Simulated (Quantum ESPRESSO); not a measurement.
A user runs Quantum ESPRESSO on Cu₃AsS₄ (Pm, 8 atoms in the cell) and asks whether the run is sound. The aim is a self-consistent single point with DFT, PBEsol, plane waves, PSlibrary PAW (PBE) pseudopotentials.

Cell that was meant: a = 6.0117 Å, b = 3.9765 Å, c = 6.1882 Å, α = 90.00°, β = 92.26°, γ = 90.00°.

Part of the input:

```fortran
S     0.269830000    0.500000000    0.843310000
S     0.242750000    0.000000000    0.339700000
S     0.757950000    0.000000000    0.647660000
K_POINTS {gamma}
CELL_PARAMETERS {bohr}
  11.360389065     0.000000000     0.000000000
   0.000000000     7.514405228     0.000000000
```

Output (repeated stretches shortened):

```
     file Cu.pbe-dn-kjpaw_psl.1.0.0.UPF: wavefunction(s)  4S 3D renormalized
   [... lines left out ...]

     number of k points=     1  Marzari-Vanderbilt smearing, width (Ry)=  0.0037
                       cart. coord. in units 2pi/alat
        k(    1) = (   0.0000000   0.0000000   0.0000000), wk =   2.0000000

     Dense  grid:    43800 G-vectors     FFT dimensions: (  64,  45,  72)

     Smooth grid:    23808 G-vectors     FFT dimensions: (  54,  36,  54)

     Initial potential from superposition of free atoms

     starting charge      61.9990, renormalised to      62.0000
     Self-consistent Calculation

     iteration #  1     ecut=    50.00 Ry     beta= 0.70
     Minimization algorithm failed to find Fermi energy: reverting to bisection
     Possible cause: smearing is larger than the electronic band-gap.

     Threshold (ethr) on eigenvalues was too large:
     Diagonalizing with lowered threshold

     total energy              =   -1063.58939044 Ry
     estimated scf accuracy    <       0.44624506 Ry

     iteration #  2     ecut=    50.00 Ry     beta= 0.70
     Minimization algorithm failed to find Fermi energy: reverting to bisection
     Possible cause: smearing is larger than the electronic band-gap.

     total energy              =   -1063.47740761 Ry
     estimated scf accuracy    <       1.59415808 Ry

     iteration #  3     ecut=    50.00 Ry     beta= 0.70

     total energy              =   -1063.73839225 Ry
     estimated scf accuracy    <       0.24530112 Ry

   [... 18 blocks of this kind left out ...]

     iteration # 22     ecut=    50.00 Ry     beta= 0.70

     total energy              =   -1063.78436233 Ry
     estimated scf accuracy    <          1.2E-11 Ry

     iteration # 23     ecut=    50.00 Ry     beta= 0.70
     End of self-consistent calculation

     the Fermi energy is     7.2492 ev

!    total energy              =   -1063.78436233 Ry
     estimated scf accuracy    <          5.6E-12 Ry
     smearing contrib. (-TS)   =      -0.00114991 Ry
     internal energy E=F+TS    =   -1063.78321242 Ry

     convergence has been achieved in  23 iterations

     Forces acting on atoms (cartesian axes, Ry/au):

     atom    1 type  1   force =    -0.01346279    0.00000000    0.04456814
     atom    2 type  1   force =    -0.00488969    0.00000000    0.04280031
     atom    3 type  1   force =    -0.02155397    0.00000000   -0.01890253
     atom    4 type  2   force =    -0.09765567    0.00000000    0.11637096
   [... lines left out ...]

     Total force =     0.226469     Total SCF correction =     0.000005

          total   stress  (Ry/bohr**3)                   (kbar)     P=       95.05
  -0.00045103   0.00000000  -0.00005927          -66.35        0.00       -8.72
   0.00000000   0.00224987   0.00000000            0.00      330.97        0.00
  -0.00005927   0.00000000   0.00013961           -8.72        0.00       20.54

   JOB DONE.
```

Question: Is anything amiss in this input, and did it matter?

Answer: The run is not sound. The fault is a single k-point for a small cell. One k-point cannot sample the Brillouin zone of a small cell, whether or not the compound is a metal. To fix it, use a converged k-point mesh. The run converged in 23 iterations without an error; against the sound input the free energy rises by 837 meV/atom, the pressure goes from -1.30 to 9.51 GPa and the largest force goes from 0.384 to 3.906 eV/Å.

The sound input it was made from differs as follows (other fixes are possible):
```diff
-K_POINTS {gamma}
+K_POINTS {automatic}
+3 5 3  1 1 1
```

With that input, the run converged in 19 iterations: free energy E − TS -14480.2204 eV; Fermi level (on the code's own zero) 7.22 eV; pressure -1.30 GPa; largest force (vector length) 0.384 eV/Å (DFT, PBEsol, plane waves, PSlibrary PAW (PBE) pseudopotentials).

On the sound input: the starting cell comes from a database of computed structures (which also holds hypothetical and non-ambient phases and stackings), without a prior relaxation at this level. Its lattice was rescaled by a random factor within 2.5 % of one. Spin polarisation is off. The run gives no clean gap (levels at the Fermi energy touch, overlap or are partly filled at this smearing), which alone does not show that the compound is a metal. Without a gap this mesh is coarse (it stands for a supercell whose shortest vector is 18 Å).
